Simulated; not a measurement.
**Mg2Sn: response to strain**

Consider Mg2Sn (space group Fm-3m, No. 225; a = 6.818 Å; relaxed with 0.1 eV smearing). Axes: x, y, z lie along the cube axes.

Strains are applied to the cell and any free atomic positions relax; under biaxial strain the out-of-plane vector relaxes too.

Level of theory: PBE (PAW; 420 eV plane waves; no spin-orbit coupling).

```csv
"biaxial strain, plane normal [111], relaxed out of plane (%)",out-of-plane strain (%)
0,0.00
0.42,-0.22
0.83,?
1.25,-0.64
1.67,-0.85
2.08,-1.05
2.5,-1.26
```

Problem. Fit ε⊥ = −νε + γε² (strains in %) to the rows shown and predict the withheld row.

Solution. Least squares on the printed values gives ν = 0.52 (the biaxial Poisson response) and γ = 0.007 (largest residual 0.00 %); this predicts -0.43 %, and the run gives -0.43 %, in agreement.

No phonon test of stability was made.
